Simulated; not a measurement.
**Amorphous silicon carbide (Si₂₄C₄₀)**

Preparation: random packing, a CHGNet melt and quench, and a DFT relaxation. The hot cell started wider than the set density and was brought back towards it in steps. It is the lowest in DFT energy of 2 quenches. It is a model cell: composition and starting density were chosen by hand, and all elements were melted together. No dispersion term was used. It was annealed in between by ab initio MD, 81 steps of 1.5 fs from 1925 K.

Level of theory: PBE, scalar-relativistic without spin-orbit coupling (plane waves to 420 eV, PAW). Geometry, pressure, stress and energy are those of the PBE run. Its sampling: a 2×2×2 Γ-centred mesh; Fermi-Dirac width 0.05 eV; no spin polarisation. At PBE the levels at the filled edge of the gap are localised (band-tail or defect states). The levels at the Fermi energy are partly filled. A closed spacing in one fast-quenched cell at PBE doesn't show the material to be a metal.

- Number of atoms in the cell = 64
- Density (volume relaxed, without dispersion) = 2.78 g/cm³
- Volume per atom = 10.79 Å³
- Pressure on a 2×2×2 Γ-centred mesh = -0.04 GPa
- Largest force and stress component on that mesh (the relaxation ran on one k-point at (1/4, 1/4, 1/4)) = 0.28 eV/Å and 0.5 GPa
- Energy relative to 6H silicon carbide + graphite (lowest mix at this level among the phases computed, not always the ambient ones) = 0.764 eV/atom
- Level gap on a 2×2×2 Γ-centred mesh (PBE) = within the smearing (under twice its width)

Neighbours within Si-Si 2.66 Å, Si-C 2.20 Å, C-C 1.80 Å count as bonded.

| Property | Value |
|---|---|
| Mean coordination of Si | 4.42 (2 with 3, 12 with 4, 8 with 5, 2 with 6) |
| Mean coordination of C | 3.55 (18 with 3, 22 with 4) |
| Mean Si-C bond | 1.923 Å (spread 0.071 Å, 78 counted) |
| Mean C-C bond | 1.495 Å (spread 0.077 Å, 32 counted) |

Its density started from a set value of 2.76 g/cm³. The simulated quench (nominally 860 K/ps over its main leg) is rapid and tends to freeze in more defects than a deposited or slowly cooled glass has. Values belong to this one cell and scatter from quench to quench. Volume and shape were free in the relaxation. Stress components on the final sampling reach 0.5 GPa. On a 2×2×2 Γ-centred mesh force components of up to 0.28 eV/Å stay, since the relaxation ran on one k-point at (1/4, 1/4, 1/4).
